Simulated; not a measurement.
Starting geometry of a relaxation of a model of amorphous Ti$_{20}$O$_{45}$Nb$_{2}$, as a machine-learned potential (CHGNet) left it. It is a model cell: composition and starting density were chosen by hand, and all elements were melted together.

```yaml
crystal:
  lattice:
    - [9.40068, 0.00000, 0.00000]
    - [0.00000, 9.40068, 0.00000]
    - [0.00000, 0.00000, 9.40068]
  atoms:
    - { symbol: Ti, position: [0.85643, 0.57374, 0.99623] }
    - { symbol: Ti, position: [0.59313, 0.58765, 0.80740] }
    - { symbol: Ti, position: [0.97013, 0.31225, 0.86363] }
    - { symbol: Ti, position: [0.08262, 0.87814, 0.95223] }
    - { symbol: Ti, position: [0.76756, 0.90626, 0.94621] }
    - { symbol: Ti, position: [0.43694, 0.02765, 0.99541] }
    - { symbol: Ti, position: [0.93672, 0.00811, 0.25166] }
    - { symbol: Ti, position: [0.38697, 0.89855, 0.27318] }
    - { symbol: Ti, position: [0.28865, 0.68212, 0.76510] }
    - { symbol: Ti, position: [0.04002, 0.50403, 0.62788] }
    - { symbol: Ti, position: [0.04762, 0.45851, 0.22702] }
    - { symbol: Ti, position: [0.10540, 0.85614, 0.50523] }
    - { symbol: Ti, position: [0.92895, 0.24886, 0.46021] }
    - { symbol: Ti, position: [0.64045, 0.04356, 0.50740] }
    - { symbol: Ti, position: [0.45320, 0.30140, 0.55627] }
    - { symbol: Ti, position: [0.30387, 0.60768, 0.10119] }
    - { symbol: Ti, position: [0.19149, 0.07212, 0.72262] }
    - { symbol: Ti, position: [0.45137, 0.68121, 0.47675] }
    - { symbol: Ti, position: [0.79444, 0.74331, 0.53578] }
    - { symbol: Ti, position: [0.68242, 0.49545, 0.32633] }
    - { symbol: O, position: [0.98768, 0.68951, 0.57695] }
    - { symbol: O, position: [0.25775, 0.41241, 0.14129] }
    - { symbol: O, position: [0.49987, 0.49125, 0.47358] }
    - { symbol: O, position: [0.93721, 0.74524, 0.01559] }
    - { symbol: O, position: [0.07452, 0.97359, 0.11567] }
    - { symbol: O, position: [0.36587, 0.09042, 0.18775] }
    - { symbol: O, position: [0.60901, 0.02051, 0.88606] }
    - { symbol: O, position: [0.33953, 0.16600, 0.65081] }
    - { symbol: O, position: [0.00705, 0.20185, 0.28594] }
    - { symbol: O, position: [0.47864, 0.87056, 0.09650] }
    - { symbol: O, position: [0.96288, 0.31393, 0.65098] }
    - { symbol: O, position: [0.21616, 0.51031, 0.70689] }
    - { symbol: O, position: [0.51593, 0.39968, 0.73356] }
    - { symbol: O, position: [0.12262, 0.62688, 0.20427] }
    - { symbol: O, position: [0.95262, 0.51708, 0.81673] }
    - { symbol: O, position: [0.03726, 0.43851, 0.42881] }
    - { symbol: O, position: [0.83746, 0.53477, 0.20246] }
    - { symbol: O, position: [0.41699, 0.59600, 0.92498] }
    - { symbol: O, position: [0.52780, 0.19363, 0.40280] }
    - { symbol: O, position: [0.78837, 0.97855, 0.12670] }
    - { symbol: O, position: [0.55121, 0.41554, 0.20428] }
    - { symbol: O, position: [0.77199, 0.36608, 0.43285] }
    - { symbol: O, position: [0.39389, 0.68543, 0.26083] }
    - { symbol: O, position: [0.47062, 0.71262, 0.68520] }
    - { symbol: O, position: [0.29905, 0.32093, 0.40978] }
    - { symbol: O, position: [0.69462, 0.44728, 0.92373] }
    - { symbol: O, position: [0.50074, 0.90247, 0.43214] }
    - { symbol: O, position: [0.81341, 0.20357, 0.89757] }
    - { symbol: O, position: [0.93663, 0.85595, 0.38489] }
    - { symbol: O, position: [0.20153, 0.71336, 0.95379] }
    - { symbol: O, position: [0.98559, 0.40127, 0.04318] }
    - { symbol: O, position: [0.06824, 0.05130, 0.56507] }
    - { symbol: O, position: [0.27603, 0.98676, 0.90365] }
    - { symbol: O, position: [0.12363, 0.20147, 0.85314] }
    - { symbol: O, position: [0.17688, 0.85375, 0.71470] }
    - { symbol: O, position: [0.72481, 0.60902, 0.65777] }
    - { symbol: O, position: [0.26647, 0.70317, 0.51589] }
    - { symbol: O, position: [0.62099, 0.18044, 0.64973] }
    - { symbol: O, position: [0.72526, 0.90166, 0.61687] }
    - { symbol: O, position: [0.80032, 0.09104, 0.41284] }
    - { symbol: O, position: [0.69679, 0.71613, 0.92673] }
    - { symbol: O, position: [0.47984, 0.23393, 0.99419] }
    - { symbol: O, position: [0.66973, 0.68588, 0.39016] }
    - { symbol: O, position: [0.93027, 0.94983, 0.84635] }
    - { symbol: O, position: [0.21214, 0.91270, 0.35169] }
    - { symbol: Nb, position: [0.39649, 0.28702, 0.24234] }
    - { symbol: Nb, position: [0.62172, 0.25669, 0.85222] }
```

Calculation: PBE, scalar-relativistic without spin-orbit coupling (plane waves to 420 eV, PAW). Sampling: the zone centre alone; Fermi-Dirac width 0.02 eV; no spin polarisation. The cell is held.

Bonds are counted up to Ti-Ti 3.12 Å, Ti-O 2.48 Å, Ti-Nb 3.12 Å, O-O 1.58 Å, O-Nb 2.53 Å, Nb-Nb 3.12 Å. Two cations that share two anions don't count as bonded, nor two that share one unless they lie closer than Ti-Ti 3.04 Å, Ti-Nb 3.04 Å, Nb-Nb 3.04 Å.

### Question
What does the relaxation do?

### Answer
The energy falls by 18 meV/atom in 31 steps, and the largest force component goes from 0.52 to 0.019 eV/Å. Self-consistency was reached. Stress components of up to 5.8 GPa stay. Mean coordination at one set of cut-offs (metal atoms count anions alone where O, N, F or Cl are present): Ti 5.40 to 5.35, O 2.67 to 2.62, Nb 6.00 to 5.50.

### Question
Which 12 atoms move most, and how (Å, apart from the cell's own change and a common shift)?

### Answer

```csv
atom,dx,dy,dz
O53,0.85,0.36,-0.97
O30,-1.03,-0.21,-0.35
O28,-0.39,0.78,-0.26
O45,-0.30,0.04,-0.72
Ti11,0.58,-0.36,0.12
O22,0.31,0.04,-0.47
O27,0.08,-0.27,0.41
Ti7,0.45,-0.11,-0.02
Ti5,0.08,-0.22,0.37
O40,0.25,-0.08,0.29
O50,-0.19,-0.31,-0.13
Nb66,0.14,-0.02,-0.36
```
